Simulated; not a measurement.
Given:

```xyz
5
Lattice="4.0193 0.0000 0.0000 0.0000 4.0193 0.0000 0.0000 0.0000 4.0193" Properties=species:S:1:pos:R:3 pbc="T T T"
Ba     2.0096     2.0096     2.0096
Ti     0.0000     0.0000     0.0000
O      2.0096     0.0000     0.0000
O      0.0000     2.0096     0.0000
O      0.0000     0.0000     2.0096
```

Calculation: PBE with spin-orbit coupling, rigid bands (plane waves, PAW). Condition of this run: functional PBE, cell relaxed with it. Cell: cell and atoms relaxed with PBE.

Task: Predict the hole conductivity mass (n e² τ/σ) at 300 K, by direction if it differs.

Result: 2.0 mₑ.

Task: Predict the electron conductivity mass (n e² τ/σ) at 300 K, by direction if it differs.

Result: 0.74 mₑ.

Task: And the band gap?

Result: 1.77 eV at this level; semilocal functionals usually fall short of the measured gap.

Rigid bands, one relaxation time for all states, no polarons.

BaTiO3 (Pm-3m) is not the form stable at room temperature and pressure; it is a metastable, high-pressure, high- or low-temperature or hypothetical form.
